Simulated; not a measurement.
Input and output of a self-consistent single point for SrSiGe (P-6m2, 3 atoms in the cell) (unnamed code).

Level of theory: PBEsol, default PAW files made with PBE (plane waves; the unnamed code).

```yaml
crystal:
  lattice:
    - [4.27399, 0.00000, 0.00000]
    - [-2.13700, 3.70139, 0.00000]
    - [0.00000, 0.00000, 4.46856]
  atoms:
    - { symbol: Sr, position: [0.66667, 0.33333, 0.00000] }
    - { symbol: Si, position: [0.33333, 0.66667, 0.50000] }
    - { symbol: Ge, position: [0.00000, 0.00000, 0.50000] }
```

Reference input (self-consistent single point, DFT, PBEsol, plane waves, default PAW files made with PBE): kpoints.mp_grid.grid = 7 7 6; hamiltonian.xc = pbesol; hamiltonian.pseudopotentials = {kind: paw} (the program's default PAW files); scf.occupations.method = cold; scf.occupations.width = 0.272 eV. This run's input differs from it in these lines:

Unnamed-code input:
```diff
@@ -16,3 +16,3 @@
 scf:
-  occupations: { method: cold, width: 0.272 eV }
+  occupations: { method: tetrahedron }
 output:
```

Log, with long lists cut:

```
SCF iter   1: F=—  HF=-8368.424449 eV  |F-HF|=—  |Δ(HF+E_count)|=         —  Δρ=3.53e-3  dr2=3.38e-2  ethr=1.77e-3  ⟨swp⟩=7.6  Hψ=3534  notcnv=0
all-band conjugate gradients solve this SCF's bands
preconditioner: auto → Kerker (q_TF=auto, 2.338 Å⁻¹)
SCF iter   2: F=—  HF=-8368.419171 eV  |F-HF|=—  |Δ(HF+E_count)|=   5.28e-3  Δρ=2.50e-3  dr2=1.82e-2  ethr=1.21e-4  ⟨swp⟩=1.8  Hψ=880  notcnv=0
SCF iter   3: F=—  HF=-8368.415887 eV  |F-HF|=—  |Δ(HF+E_count)|=   3.28e-3  Δρ=6.62e-4  dr2=4.51e-4  ethr=6.51e-5  ⟨swp⟩=2.9  Hψ=896  notcnv=0
   [... lines left out ...]
SCF iter   6: F=—  HF=-8368.416019 eV  |F-HF|=—  |Δ(HF+E_count)|=   8.31e-5  Δρ=3.75e-5  dr2=1.09e-6  ethr=8.45e-8  ⟨swp⟩=2.7  Hψ=1151  notcnv=0
SCF iter   7: F=-8368.416023 eV  HF=-8368.416023 eV  |F-HF|=4.54e-9  |Δ(HF+E_count)|=   4.18e-6  Δρ=8.63e-6  dr2=3.99e-8  ethr=3.57e-10  ⟨swp⟩=3.1  Hψ=2798  notcnv=0
the band table was not solved further: it holds the bands as the self-consistency loop left them (on a frozen-density pass, as that pass's own solve left …
SCF 1 converged in 7 iterations: F = -8368.416023 eV  dr2 = 3.99e-8
Stability not checked (fill_not_monotonic)
Free energy (F): -8368.416023 eV
Internal energy: -8368.416023 eV  (E = F + TS)
E sigma→0 (E₀):  -8368.416023 eV
Fermi energy:    8.860790 eV
--- Forces (eV/Å), atoms counted from 1 ---
  atom   1  Sr     0.00000000     0.00000000     0.00000000
   [... zero for the other atoms too ...]
--- Stress (GPa, compression-positive) ---
       -0.415532       0.000000       0.000000
        0.000000      -0.415532       0.000000
        0.000000       0.000000      -0.839006
  P = ⅓ Tr σ = -0.5567 GPa (-5.567 kbar)
  The stress holds the Pulay correction. Without it, at fixed plane waves, as pw.x and ABINIT print it: P = -0.5743 GPa
```

The run converged in 7 iterations. Against the reference run the free energy rises by 3.1 meV/atom and the printed pressure goes from -0.16 to -0.56 GPa. With tetrahedron occupations, the stress of a metal need not agree with the slope of its energy, so this shift may be partly or wholly numerical; a smearing scheme is the safer choice for stresses. Both runs use the same 7 × 7 × 6 mesh, and neither difference was checked on a denser one.

The starting cell comes from a database of computed structures (which also holds hypothetical and non-ambient phases and stackings), without a prior relaxation at this level. Its lattice was rescaled by a random factor within 2.5 % of one. The unnamed code's pressure includes its estimate of the finite-basis (Pulay) stress.
